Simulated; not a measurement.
## InAs (model structure, within 0.1 Å of F-43m, No. 216, 2 atoms in the cell): properties by level of theory

```
level (code)           cohesive energy (eV/atom)  band gap (eV)
---------------------  -------------------------  -------------
LDA                                3.74           0.00
PBEsol                             3.27           0.00
r²SCAN                             3.03              …
r²SCAN+rVV10                          …           0.13
```

Problem. Complete the blanks.

Solution. 
- r²SCAN, band gap (eV): 0.08
- r²SCAN+rVV10, cohesive energy (eV/atom): 3.22

Computed values are for a static lattice. Spin–orbit coupling is included only where a level's name says +SOC; with heavier elements it mostly lowers gaps and can invert bands. A gap of zero means that the bands touch or overlap; how far they overlap is not shown.  Band gaps are at the PBEsol cell for LDA and PBEsol; r²SCAN at the level's own relaxed cell; r²SCAN+rVV10 at the level's own equilibrium cell. Cutoffs differ between the levels. The program's density-functional and Hartree–Fock values are scalar-relativistic unless marked +SOC, with PAW data made under PBE.

The program's density-functional and Hartree–Fock values are scalar-relativistic unless marked +SOC, with PAW data made under PBE.

Unless a cell is named, each level is at its own relaxed cell (LDA 27.35, PBEsol 28.19, r²SCAN 28.50, r²SCAN+rVV10 28.13 Å³/atom).

Free atoms are spin-polarised, in the lowest state found; at levels without +SOC their spin–orbit coupling is left out.

Static lattice: no zero-point or thermal effects.

A model structure was made by putting elements into a prototype or built by hand; here it ended with the formula and space group of a phase in our tables.
